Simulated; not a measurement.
Base system: ZrO2 (space group P4_2/nmc, No. 137; a = 3.584 Å, c = 5.177 Å).

The change: hydrostatic tension (pressure −1 GPa).

Levels (PAW): PBEsol (420 eV, no spin-orbit coupling); r2SCAN (500 eV, without spin-orbit coupling); HSE06 (420 eV, no SOC).

One geometry, relaxed with PBEsol, under each level:

| level | band gap | lowest conduction level above the VBM at special points | pressure |
|---|---|---|---|
| PBEsol | 3.99 eV | Γ 3.99 eV; X 4.41 eV; R 4.53 eV; Z 4.57 eV | -1.00 GPa |
| r2SCAN | 4.61 eV | Γ 4.61 eV; X 4.99 eV; R 5.11 eV; Z 5.17 eV | 2.49 GPa |
| HSE06 | 5.72 eV | Γ 5.72 eV; X 6.14 eV; R 6.28 eV | – |

Single points use the geometry relaxed with PBEsol. Their cutoffs differ, which shifts pressures a little. HSE06 gaps are upper bounds (no full band path). Load acts through the strain it causes; cell and atoms are relaxed under it. No phonon test of stability was made. This is not the structure that ZrO2 has at room temperature and ambient pressure.
